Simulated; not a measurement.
Related cells compared by their work function (top / bottom face where they differ).

Cell A: a sheet of composition Sr2 laid out as a (111) plane of Sr (fcc, Fm-3m), 2 atoms, hexagonal cell of 4.27 Å (15.8 Å²), symmetry P-3m1, 3.3 Å thick under 16 Å of vacuum, in-plane vectors held at the crystal's; planes from bottom to top: Sr × 2; all atoms within 0.5 Å of the crystal's sites, so no reconstruction; a model cell; spin state with PBE: run without spin, k-point mesh 12×12×1.
```
Sr
1.0
    4.26988     0.00000     0.00000
    2.13494     3.69783     0.00000
    0.00000     0.00000    19.48634
Sr
2
Cartesian
  4.26988   2.46522   8.08818
  0.00000   0.00000  11.39817
```

Cell B: a slab of Sr (fcc, Fm-3m) cut along (111), 4 atoms, hexagonal cell of 4.27 Å (15.8 Å²), symmetry P-3m1, 10.3 Å thick under 16 Å of vacuum, in-plane vectors held at the crystal's; planes from bottom to top: Sr × 4; all atoms within 0.5 Å of the crystal's sites, so no reconstruction; spin state with PBE: run without spin, k-point mesh 12×12×1.
```
CELL_PARAMETERS angstrom
      4.26988     0.00000     0.00000
      2.13494     3.69783     0.00000
      0.00000     0.00000    26.45903
ATOMIC_POSITIONS crystal
  Sr 0.00000 0.00000 0.30566
  Sr 0.33333 0.33333 0.43420
  Sr 0.66667 0.66667 0.56580
  Sr 0.00000 0.00000 0.69434
```

Cell C: a slab of Sr (fcc, Fm-3m) cut along (111), 8 atoms, hexagonal cell of 4.27 Å (15.8 Å²), symmetry P-3m1, 24.2 Å thick under 16 Å of vacuum, in-plane vectors held at the crystal's; planes from bottom to top: Sr × 8; all atoms within 0.5 Å of the crystal's sites, so no reconstruction; spin state with PBE: run without spin, k-point mesh 12×12×1.
```xyz
8
Lattice="4.2699 0.0000 0.0000 2.1349 3.6978 0.0000 0.0000 0.0000 40.4044" Properties=species:S:1:pos:R:3 pbc="T T T"
Sr     4.2699     2.4652     8.0773
Sr     0.0000     0.0000    11.4844
Sr     2.1349     1.2326    14.9724
Sr     4.2699     2.4652    18.4580
Sr     0.0000     0.0000    21.9464
Sr     2.1349     1.2326    25.4320
Sr     4.2699     2.4652    28.9200
Sr     0.0000     0.0000    32.3271
```

Cell D: a slab of Sr (fcc, Fm-3m) cut along (111), 16 atoms, hexagonal cell of 4.27 Å (15.8 Å²), symmetry P-3m1, 52.2 Å thick under 16 Å of vacuum, in-plane vectors held at the crystal's; planes from bottom to top: Sr × 16; all atoms within 0.5 Å of the crystal's sites, so no reconstruction; spin state with PBE: run without spin, k-point mesh 12×12×1.
```
Sr
1.0
    4.26988     0.00000     0.00000
    2.13494     3.69783     0.00000
    0.00000     0.00000    68.29517
Sr
16
Direct
  0.00000   0.00000   0.11819
  0.33333   0.33333   0.16807
  0.66667   0.66667   0.21913
  0.00000   0.00000   0.27015
  0.33333   0.33333   0.32122
  0.66667   0.66667   0.37230
  0.00000   0.00000   0.42338
  0.33333   0.33333   0.47446
  0.66667   0.66667   0.52554
  0.00000   0.00000   0.57662
  0.33333   0.33333   0.62770
  0.66667   0.66667   0.67878
  0.00000   0.00000   0.72985
  0.33333   0.33333   0.78087
  0.66667   0.66667   0.83193
  0.00000   0.00000   0.88181
```

All numbers come from an electronic-structure code, plane waves with PAW, the program's default PAW set, cutoff 420 eV. The structures are at rest with PBE, within the held lattices. Neutral cells; Fermi-Dirac smearing of at most 0.10 eV in the solids, energies taken to zero width. The structures are the rest points that the relaxations reached, not proven lowest. Values are for these cell sizes. Spin-orbit coupling is left out. A dispersion term ran beside these levels; it doesn't touch the electrons. Vacuum level less Fermi level; the slabs are metallic.

### Question
Predict the work function (top / bottom face where they differ) (eV) of each cell with PBE.

### Answer
```csv
system,PBE
A,2.61
B,2.68
C,2.69
D,2.69
```

With PBE the top face's value is lowest for A and highest for C and D.
